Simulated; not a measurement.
Band offsets of CdSe less CdS at a (001) junction, both in the zinc blende type (CdS and CdSe held in this type, which need not be the stable form) on the lattice of CdSe, plain interfaces, from a 16/4 superlattice relaxed at PBE. Every level ran on that geometry; hybrids on coarser meshes.

Levels used, each named beside its values: PBE (plane waves to 420 eV, PAW); HSE06 (plane waves to 420 eV, PAW); HSE06 with spin-orbit coupling (plane waves to 420 eV, PAW). Geometries and values that name no level are of the first. Values not marked SOC have no spin–orbit coupling; PBE gaps are too small against experiment. Its k-point mesh 6×6×1, Fermi–Dirac width 0.01 eV. HSE06 ran on meshes of its own (5×5×4, 5×5×3, 4×4×1, 4×4×3); its edges and gaps are taken over the mesh and over extra points off it, mostly where PBE has its edges.

| level | valence offset (eV) | conduction offset (eV) | alignment |
|---|---|---|---|
| PBE | +0.12 | -0.19 | – |
| HSE06 edges, PBE line-up | ___ | ___ | – |
| HSE06 | ___ | ___ | – |
| HSE06+SOC | ___ | ___ | – |

Question: Complete the blanks.

Answer: 
- HSE06 edges, PBE line-up, valence offset (eV): +0.18
- HSE06 edges, PBE line-up, conduction offset (eV): -0.20
- HSE06, valence offset (eV): +0.23
- HSE06, conduction offset (eV): -0.16
- HSE06+SOC, valence offset (eV): +0.36
- HSE06+SOC, conduction offset (eV): -0.15

Against the last row, PBE's valence offset differs by -0.24 eV and its conduction offset by -0.04 eV (PBE less that row).
